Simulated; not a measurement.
**How the smallest direct gap on the k points sampled of LaAlO3 (R-3c, No. 167; start mp-2920; cell taken from a computed entry) moves with the method**

No measured value is used here.

```
level (code)                                 value (eV)  cell (Å³/atom)
-------------------------------------------  ----------  --------------
PBEsol                                    3.97           10.79
r²SCAN                                    4.44           10.90
dielectric-dependent PBEsol hybrid        5.84           10.79
HSE06                                      ___           10.79
PBE0                                      6.30           10.79
```

Q: Some entries are withheld; supply them.

A: 
- HSE06, value (eV): 5.55

At these levels the smallest gap is indirect and lower: r²SCAN 4.38 eV. Computed values are for a static lattice. Levels without +SOC have no spin–orbit coupling; where heavier elements are present it shifts gaps, mostly down, and can invert bands.  Values are at the PBEsol cell; PBEsol at the level's own relaxed cell; r²SCAN at the level's own relaxed cell. Cutoffs and k meshes differ between the levels. The program's density-functional and Hartree–Fock values are scalar-relativistic unless marked +SOC, with PAW data made under PBE.

A start named mp-… is a Materials Project structure, which need not be a measured phase.
